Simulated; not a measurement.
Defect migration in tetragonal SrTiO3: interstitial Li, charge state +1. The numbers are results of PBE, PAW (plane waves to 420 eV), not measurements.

Settings: 80 host sites, the relaxed PBE lattice, one k-point at (0.250, 0.250, 0.250), smearing 0.01 eV, spin-restricted, no image-charge correction. Energies are static. The charge state is imposed; whether it is stable for some Fermi level was not computed. Sites that were not tried may lie lower.

Barriers: single points on a 2×2×2 k-point mesh shifted by half a step at the bands' geometries.

The step: a concerted move, in which Li travels most; the atom moves 2.82 Å along (0.51, 0.00, -0.01) of the unit cell; the moving atom starts with neighbours 2 O at 1.90, 2 O at 1.91; Sr at 2.38, Sr at 2.40 Å and ends with 4 O at 1.91; Sr at 2.38, Sr at 2.40 Å.

**Question.** What is the computed migration barrier of this step (PBE, PAW)?

**Answer.** 0.69 eV, the same both ways. At the saddle the moving atom has neighbours O at 1.67, O at 2.00, O at 2.08, 2 O at 2.17; Sr at 2.17 Å. The saddle point's order was not checked.
